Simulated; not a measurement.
Contacts of Y

Plane-wave PAW runs of the program at PBE, 420 eV, without spin–orbit coupling and spin-polarised for magnetic metals alone: periodic stacks cut from bulk faces, the metal strained to the host (listed is the mean of its two in-plane strains, which can differ in size and sign: -2.2 and +1.6% on SiC), one local minimum each, barriers from the potential line-up. PBE gaps are too small, so electron and hole barriers sum to less than measured.

| metal face | host face | atoms; faces of host | metal; metal's strain (%) |
|---|---|---|
| (1) Y (001) | GaN-wz (100) | 52; GaN/GaN | Y/Y; -1.4 |
| (2) Y (001) | HfO2-c (111) | 19; O/O | Y/Y; -1.5 |
| (3) Y (001) | SiC-3C (001) | 86; Si/Si | Y/Y; -0.3 |
| (4) Y (100) | Si (001) | 66; Si/Si | Y/Y; -2.0 |

**Question.** Estimate the barriers.

**Answer.** 
| metal face | host face | atoms; faces of host | metal; metal's strain (%) | hole barrier (eV) | electron barrier (eV) |
|---|---|---|---|---|
| (1) Y (001) | GaN-wz (100) | 52; GaN/GaN | Y/Y; -1.4 | 1.13 | 0.58 |
| (2) Y (001) | HfO2-c (111) | 19; O/O | Y/Y; -1.5 | 3.40 | 0.34 |
| (3) Y (001) | SiC-3C (001) | 86; Si/Si | Y/Y; -0.3 | 1.16 | 0.21 |
| (4) Y (100) | Si (001) | 66; Si/Si | Y/Y; -2.0 | 0.57 | 0.04 |
